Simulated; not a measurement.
Input for (InN)2/(CdO)2 wurtzite (11-20) superlattice on CdO (CdO held in this type, which need not be the stable form):

Input:
```yaml
crystal:
  lattice:
    - [6.356554443, 0.0, 0.0]
    - [0.0, 5.796563137, 0.0]
    - [0.0, 0.0, 7.196626585]
  atoms:
    - { symbol: In, position: [0.0, 0.0, 0.0] }
    - { symbol: N, position: [0.0, 0.376, 0.0] }
    - { symbol: In, position: [0.6666667, 0.5, 0.0] }
    - { symbol: N, position: [0.6666667, 0.876, 0.0] }
    - { symbol: In, position: [0.5, 0.0, 0.2450232] }
    - { symbol: N, position: [0.5, 0.376, 0.2450232] }
    - { symbol: In, position: [0.1666667, 0.5, 0.2450232] }
    - { symbol: N, position: [0.1666667, 0.876, 0.2450232] }
    - { symbol: Cd, position: [0.0, 0.0, 0.4950232] }
    - { symbol: O, position: [0.0, 0.376, 0.4950232] }
    - { symbol: Cd, position: [0.6666667, 0.5, 0.4950232] }
    - { symbol: O, position: [0.6666667, 0.876, 0.4950232] }
    - { symbol: Cd, position: [0.5, 0.0, 0.75] }
    - { symbol: O, position: [0.5, 0.376, 0.75] }
    - { symbol: Cd, position: [0.1666667, 0.5, 0.75] }
    - { symbol: O, position: [0.1666667, 0.876, 0.75] }
basis:
  ecutwfc: 420
  ecutrho_ratio: 4
  xc_grid: 2
kpoints:
  mp_grid: { grid: [5, 5, 5] }
hamiltonian:
  xc: pbe
  dispersion: none
  pseudopotentials: { kind: paw }
scf:
  n_extra_bands: 15
  occupations: { method: fermi_dirac, width: 0.01 }
output:
  forces: true
  stress: true
  eigenstates:
    kpoints:
      - [0, 0, 0]
      - [0, 0, 0.5]
      - [0.5, 0.5, 0]
      - [0.5, 0, 0]
      - [0, 0.5, 0]
    e_range: [-4.0, 6.0]
    localisation: true
relax:
  f_tol: 0.02
  max_steps: 60
  cell: { fix: [a, b, angles], stress_tol: 0.08 }
```

These are PBE (plane waves to 420 eV, PAW) values and carry that method's errors. Scalar-relativistic, without spin–orbit coupling. Its k-point mesh 5×5×5, Fermi–Dirac width 0.01 eV.

### Question
Write the closing report of this run, without the band table and long remarks, to eight decimals at most.

### Answer
```
SCF converged after 5 iterations
Free energy (F): -59212.326018 eV
Harris-Foulkes:  -59212.326018 eV  (|F-HF|=9.46e-11)
Internal energy: -59212.325793 eV  (E = F + TS)
E sigma→0 (E₀):  -59212.325905 eV
Entropy (-TS):   -0.000225 eV (-0.014 meV/atom)
Fermi energy:    8.653350 eV
--- Per-component energies (eV) ---
  E_band       = -1891.257888
  E_kinetic    = 4199.811138
  E_local      = -20705.331171  (includes V_loc(G=0)·N_el)
  E_nonlocal   = 1992.106321
  E_hartree    = 9095.964355
  E_xc         = -2093.297585
  E_vxc        = -1952.925189  (∫ρ·V_xc dr)
  E_paw        = -34109.030899  (= ΣΔE_a)
  E_vpaw       = -3616.857929  (= ΣTr[D̂ρ^β])
  E_aug_tail   = 0.009977  (compensation charges beyond the density's cutoff)
  E_ewald      = -17592.557928
  E_smearing   = -0.000225  (= −TS)
  E_closure    = 0.000000  (closes the sum)
  Σ components = -59212.326018   (vs F -59212.326018, Δ=0.00e0)
--- Forces (eV/Å), atoms counted from 1 ---
  atom   1  In    -0.00151604     0.00103956     0.00030730
  atom   2  N      0.00007714    -0.00006459    -0.00013789
  atom   3  In     0.00151604     0.00103956     0.00030730
  atom   4  N     -0.00007714    -0.00006459    -0.00013789
  atom   5  In    -0.00151604     0.00103956    -0.00030730
  atom   6  N      0.00007714    -0.00006459     0.00013789
  atom   7  In     0.00151604     0.00103956    -0.00030730
  atom   8  N     -0.00007714    -0.00006459     0.00013789
  atom   9  Cd    -0.00039062    -0.00055991     0.00095593
  atom  10  O     -0.00079483    -0.00041128     0.00165430
  atom  11  Cd     0.00039062    -0.00055991     0.00095593
  atom  12  O      0.00079483    -0.00041128     0.00165430
  atom  13  Cd    -0.00039062    -0.00055991    -0.00095593
  atom  14  O     -0.00079483    -0.00041128    -0.00165430
  atom  15  Cd     0.00039062    -0.00055991    -0.00095593
  atom  16  O      0.00079483    -0.00041128    -0.00165430
  max |Σ_I F_I| component: 1.51e-5 eV/Å
--- Stress (GPa, compression-positive) ---
       -1.466529       0.000000       0.000000
        0.000000      -0.184310       0.000000
        0.000000       0.000000      -0.011088
  P = ⅓ Tr σ = -0.5540 GPa (-5.540 kbar)
--- Relaxed structure (6 steps of the walk, 6 accepted, 1 SCFs on fresh bases) ---
  F+E_penalty+E_count = -59212.32601768 eV   max|allowed force component| = 1.654e-3 eV/Å   (the final SCF, on the basis selected at the relaxed cell)
  cell:  # Å, volume = 265.0610 Å³
    - [6.35655444, 0.0, 0.0]
    - [0.0, 5.79656314, 0.0]
    - [0.0, 0.0, 7.19371911]
  atoms:
    - { symbol: In, position: [-0.00445538, -0.00336906, 0.00524612] }
    - { symbol: N, position: [-0.00923446, 0.36949075, 0.00492095] }
    - { symbol: In, position: [0.67112208, 0.49663094, 0.00524612] }
    - { symbol: N, position: [0.67590116, 0.86949075, 0.00492095] }
    - { symbol: In, position: [0.49554462, -0.00336906, 0.23977708] }
    - { symbol: N, position: [0.49076554, 0.36949075, 0.24010225] }
    - { symbol: In, position: [0.17112208, 0.49663094, 0.23977708] }
    - { symbol: N, position: [0.17590116, 0.86949075, 0.24010225] }
    - { symbol: Cd, position: [0.00257843, -0.00521261, 0.48894173] }
    - { symbol: O, position: [0.00863804, 0.39109092, 0.48883794] }
    - { symbol: Cd, position: [0.66408827, 0.49478739, 0.48894173] }
    - { symbol: O, position: [0.65802866, 0.89109092, 0.48883794] }
    - { symbol: Cd, position: [0.50257843, -0.00521261, 0.75608147] }
    - { symbol: O, position: [0.50863804, 0.39109092, 0.75618526] }
    - { symbol: Cd, position: [0.16408827, 0.49478739, 0.75608147] }
    - { symbol: O, position: [0.15802866, 0.89109092, 0.75618526] }
```

Cost: about 9 core-minutes (a rough figure).
